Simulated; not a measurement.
Base system: SnO2 in the rutile structure (space group P4_2/mnm, No. 136).

```
CELL_PARAMETERS angstrom
      4.82754     0.00000     0.00000
      0.00000     4.82754     0.00000
      0.00000     0.00000     3.23815
ATOMIC_POSITIONS crystal
  Sn 0.00000 0.00000 0.00000
  Sn 0.50000 0.50000 0.50000
  O  0.30658 0.30658 0.00000
  O  0.80658 0.19342 0.50000
  O  0.19342 0.80658 0.50000
  O  0.69342 0.69342 0.00000
```

Cartesian axes are those of the cell as printed.

Method: DFT with PBE, PAW potentials and a 420 eV plane-wave cutoff, no spin-orbit coupling.

Strains are applied to the cell and any free atomic positions relax.

One change was made to it. Results:

| quantity | base | after |
|---|---|---|
| energy relative to the base (free energy F) | 0 meV/atom | +2.2 meV/atom |
| shortest interatomic distance | 3.948 bohr | 3.923 bohr |
| pressure (mean of the normal stresses, compression positive) | 0.00 GPa | 0.07 GPa |

Problem. Which of these changes matches the shifts?
A. uniaxial strain ε_yy = −0.26 %
B. tensor shear ε_xy = +0.89 %
C. uniaxial strain ε_xx = +0.97 %
D. strain tensor (xx, yy, zz, yz, xz, xy) = (+1.28, −0.57, −0.89, +1.22, −0.73, +0.69) %

Solution. B, tensor shear ε_xy = +0.89 %. For comparison, the energy relative to the base in the other runs: strain tensor (xx, yy, zz, yz, xz, xy) = (+1.28, −0.57, −0.89, +1.22, −0.73, +0.69) % gives +5.4 meV/atom; uniaxial strain ε_xx = +0.97 % gives +0.8 meV/atom; uniaxial strain ε_yy = −0.26 % gives +0.1 meV/atom.

Stability against distortions was not tested.
